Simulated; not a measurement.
## Hf, response to strain

Take Hf in the hcp (Mg type) structure (space group P6_3/mmc, No. 194; a = 3.1983 Å, c = 5.0488 Å; relaxed with 0.1 eV smearing) as the base. Axes: x lies along a and z along c of the hexagonal cell.

Strains are applied to the cell, with the other cell strains held at zero, and any free atomic positions relax.

The values are results of an electronic-structure code, r2SCAN, PAW, cutoff 500 eV, no spin-orbit coupling, not measurements.

Candidates:
(a) uniaxial strain ε_zz = +2.50 %
(b) uniaxial strain ε_zz = +0.50 %
(c) uniaxial strain ε_zz = +3.00 %
(d) uniaxial strain ε_zz = +2.00 %
(e) uniaxial strain ε_zz = +1.50 %

Notes on the quantities. energy relative to the base: free energy F.

Q: How far above the base does each lie in energy, in meV/atom? List them lowest first.

A: (b) uniaxial strain ε_zz = +0.50 % (+0.4 meV/atom), (e) uniaxial strain ε_zz = +1.50 % (+3.1 meV/atom), (d) uniaxial strain ε_zz = +2.00 % (+5.5 meV/atom), (a) uniaxial strain ε_zz = +2.50 % (+8.6 meV/atom), (c) uniaxial strain ε_zz = +3.00 % (+12 meV/atom)…

No phonon test of stability was made. The final runs are not spin-polarised.
